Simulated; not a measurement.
Surface energy of the Pt(110) slab, the mean of its two faces: levels of theory

Consider the surface energy of the Pt(110) slab, the mean of its two faces. Reaction: 13 Pt (fcc) → cell A.

A: a slab of Pt (fcc, Fm-3m) cut along (110), 13 atoms, rectangular cell of 3.97 × 2.81 Å (11.2 Å²), symmetry Pmmm within 0.02 Å, 16.6 Å thick under 16 Å of vacuum, in-plane vectors held at the crystal's; planes from bottom to top: Pt × 13; all atoms within 0.5 Å of the crystal's sites, in a cell too small to show a reconstruction; spin state with PBE: run without spin.

Setting: static, neutral cells (PAW) whose structures rest at the PBE level. The program runs with its default PAW set. Other levels take these structures. The lattices are those relaxed with PBE, so at other levels the solids can be strained, which adds to the spread. A dispersion term (D3(BJ), or D4 for r2SCAN) was computed beside these levels and is taken off wherever the name lacks it. Spin-orbit coupling is left out.

| Method | value (J/m²) |
|---|---|
| PBE | 1.89 |
| PBE+D3(BJ) | ___ |
| LDA | 2.48 |
| PBEsol | 2.30 |
| RPBE | 1.64 |
| r2SCAN+D4 | ___ |

Q: What belongs in the gaps?

A: 
- PBE+D3(BJ), value (J/m²): 2.80
- r2SCAN+D4, value (J/m²): 2.40

The levels shown span 1.16 J/m², from RPBE (1.64) to PBE+D3(BJ) (2.80).

Rough cost of one single point on cell A, against PBEsol's on the same shared machine and with each level's own mesh and cutoff: r2SCAN about 2 times.
